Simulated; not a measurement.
Base system: CdTe in the rock salt structure (space group Fm-3m, No. 225; a = 6.0237 Å; a model cell; relaxed with 0.1 eV smearing). Axes: x, y, z lie along the cube axes.

Level of theory: PBE-D3(BJ), PAW, cutoff 420 eV, scalar-relativistic without spin-orbit coupling.

Before the change:

```
Quantity           Result
---------------  --------
Volume per atom  27.32 Å³
```

Modification: biaxial strain −0.93 %, plane normal [111], relaxed out of plane (Cartesian); in-plane vectors clamped, the third vector and the atoms free.

Task: What does the calculation give for the in-plane stress after the change?

Result: The mean in-plane stress (compression positive) comes out as +0.7 GPa.

Task: Predict the new volume per atom.

Result: The volume per atom drops by 0.22 Å³ to 27.10 Å³.

Whether these cells are dynamically stable was not tested. The base started in Pnma and relaxed to Fm-3m at this level. The final runs are not spin-polarised. This is not the structure that CdTe has at room temperature and ambient pressure.
